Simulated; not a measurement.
Surface: Si(100) 2x1 dimer surface, one row of 4 dimers, 5 layers, bottom layer H-capped and fixed, every top atom capped by H; cell 7.7 x 15.3 Å; one H replaced by OH; about 5 Å thick over the host's atoms, 24 atoms held; the lower dihydride is canted and the layers over it are shifted sideways by a few tenths of an Å, alike in all states. All values below come from PBE-D3(BJ) (plane waves to 420 eV, PAW). Sampling: 2x1x1 k points. Some slab states were started with spin and the others were run without it. Slab thickness, cell and mesh are as stated and are not converged limits. Energies are static: no zero-point or thermal part. Each state was relaxed from one prepared geometry.

End state of this step: SiCl4 exchanges a ligand with a surface O-H group and HCl forms. Atoms near the product:

```csv
atom,x (Å),y (Å),z (Å)
H(60),8.777,8.308,8.996
H(61),8.838,12.186,9.008
H(62),4.613,12.138,9.016
O(63),4.651,8.205,9.157
H(64),6.745,9.629,11.098
Si(a0),4.103,8.049,10.663
Cl(a1),5.721,7.677,11.877
Cl(a2),3.171,9.750,11.281
Cl(a3),2.819,6.473,10.859
Cl(a4),7.106,10.705,10.464
```

What energy does it take to move HCl into the gas, one a cell, with the surface relaxed behind it, and what are its closest contacts before it leaves?

0.22 eV. Its closest contacts to the rest of the cell: H(64)...Cl(a1) 2.34 Å, Cl(a4)...H(61) 2.70 Å, H(64)...Si(a0) 3.11 Å.
